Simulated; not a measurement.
Consider MgTe in the zinc blende structure (space group F-43m, No. 216; a = 6.509 Å). Axes: x, y, z lie along the cube axes.

Structures relaxed with PBE (PAW, no spin-orbit coupling).

Base:

Simulated powder pattern, Mo Kα, λ = 0.71073 Å (kinematic, ideal powder, no thermal factors, no anomalous dispersion; the 14 strongest lines at most, above 2 %, up to 2θ = 40°):

| 2θ (°) | I/Imax (%) | hkl |
|---|---|---|
| 10.85 | 100 | (111) |
| 12.54 | 31 | (200) |
| 17.77 | 60 | (220) |
| 20.86 | 55 | (311) |
| 21.80 | 9.7 | (222) |
| 25.23 | 11 | (400) |
| 27.53 | 25 | (331) |
| 28.26 | 14 | (420) |
| 31.03 | 23 | (422) |
| 32.96 | 19 | (511) |
| 35.98 | 7.2 | (440) |
| 37.69 | 18 | (531) |
| 38.24 | 6.8 | (442) |

It is then changed as follows: biaxial strain −2.50 %, plane normal [001], relaxed out of plane (Cartesian); in-plane vectors clamped, the third vector and the atoms free.

Q: How do the reflections move or split?

A: 
Simulated powder pattern, Mo Kα, λ = 0.71073 Å (kinematic, ideal powder, no thermal factors, no anomalous dispersion; the 14 strongest lines at most, above 2 %, up to 2θ = 40°):

```
2θ (°)  I/Imax (%)    hkl
------  ----------  -----
10.93          100  (111)
12.15           11  (020)
12.86           20  (200)
17.73           41  (220)
18.22           19  (202)
20.44           20  (131)
21.30           35  (311)
21.96          9.7  (222)
25.88          7.0  (400)
27.52           17  (331)
28.17          7.8  (313)
30.66          8.3  (242)
31.55           15  (422)
33.76          8.8  (511)
```

The indices refer to the base's conventional cell; one index is shown for lines that coincide. The space group is now I-4m2 (No. 119).

Whether these cells are dynamically stable was not tested.
